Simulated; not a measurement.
# Sensitivity of a calculation on TiO₂ (Pbca, 24 atoms in the cell) to its settings

```xyz
24
Lattice="5.2665 0.0000 0.0000 0.0000 9.4038 0.0000 0.0000 0.0000 5.5836" Properties=species:S:1:pos:R:3 pbc="T T T"
Ti     0.7263     3.4891     2.2478
Ti     4.5402     5.9147     3.3357
Ti     1.9070     5.9147     5.0396
Ti     3.3596     3.4891     0.5440
Ti     3.3596     1.2128     3.3357
Ti     1.9070     8.1910     2.2478
Ti     4.5402     8.1910     0.5440
Ti     0.7263     1.2128     5.0396
O      2.4474     2.5363     2.1775
O      2.8191     6.8675     3.4060
O      0.1859     6.8675     4.9693
O      5.0807     2.5363     0.6143
O      5.0807     2.1656     3.4060
O      0.1859     7.2382     2.1775
O      2.8191     7.2382     0.6143
O      2.4474     2.1656     4.9693
O      4.3008     0.0986     4.7527
O      0.9657     9.3053     0.8309
O      3.5990     9.3053     1.9609
O      1.6675     0.0986     3.6227
O      1.6675     4.6034     0.8309
O      3.5990     4.8005     4.7527
O      0.9657     4.8005     3.6227
O      4.3008     4.6034     1.9609
```

Base run A: PBE, PAW files, self-consistent single point.

Its settings: basis.ecutwfc = 420 eV; kpoints.mp_grid.grid = 3 2 3; hamiltonian.xc = pbe; hamiltonian.pseudopotentials = {kind: paw} (the program's default PAW files); scf.occupations.method = fixed.

The starting cell comes from a database of computed structures (which also holds hypothetical and non-ambient phases and stackings), without a prior relaxation at this level. Its lattice was rescaled by a random factor within 2.5 % of one. In the base run, with a pressure of about -10 GPa the cell is away from its equilibrium volume at this level. The program's pressure includes its estimate of the finite-basis (Pulay) stress.

ΔF is the free energy per atom less that of run A. A dash stands where there is no value to compare (another energy zero or no entropy term, no result, no spin, no clean gap, or a mesh too coarse for one). Total energies depend on the potentials, the functional and any Hubbard or dispersion term, so they are compared only between runs that share all of them.

Run A gave: pressure (GPa) -10.07; largest force (eV/Å) 0.401; gap on the mesh (eV) 2.125; k-points 8.

Runs:
- B: crystal.symmetry.detect: default → false
- C: hamiltonian.hubbard.sites: default → [{species: Ti, l: d, u_eff: 4.0}] eV; hamiltonian.hubbard.projectors: default → ortho-atomic [PBE+U]
- D: opposed starting moments; scf.occupations.method: fixed → fermi_dirac; magnetization.spin_polarized: default → true; scf.occupations.width: default → 0.02 eV
- E: kpoints.mp_grid.grid: 3 2 3 → 5 3 5
- F: scf.convergence.dr2_threshold: default (1e-07 eV) → 1e-12 eV
- G: scf.occupations.method: fixed → gaussian; scf.occupations.width: default → 0.3 eV
- H: scf.mixing.algorithm: default (the program chose MSR1) → anderson; scf.mixing.beta: default → 0.9
- I: scf.mixing.algorithm: default (the program chose MSR1) → broyden
- J: basis.precision: default → f64

Problem. What does run C change against A?

Solution. The pressure goes from -10.07 to -7.31 GPa, the largest force goes from 0.401 to 0.421 eV/Å and the gap on the mesh goes from 2.125 to 2.546 eV.

| run | ΔF (meV/atom) | pressure (GPa) | largest force (eV/Å) | gap on the mesh (eV) | k-points |
|---|---|---|---|---|---|
| A | 0.00 | -10.07 | 0.401 | 2.125 | 8 |
| B | 0.00 | -10.07 | 0.401 | 2.125 | 10 |
| C | – | -7.31 | 0.421 | 2.546 | 8 |
| D | 0.00 | -10.07 | 0.401 | 2.125 | 10 |
| E | -0.12 | -10.07 | 0.399 | 2.125 | 18 |
| F | 0.00 | -10.07 | 0.401 | 2.125 | 8 |
| G | 0.00 | -10.07 | 0.401 | 2.125 | 8 |
| H | 0.00 | -10.07 | 0.401 | 2.125 | 8 |
| I | 0.00 | -10.07 | 0.401 | 2.125 | 8 |
| J | 0.00 | -10.07 | 0.401 | 2.125 | 8 |

Keys are those of the program.
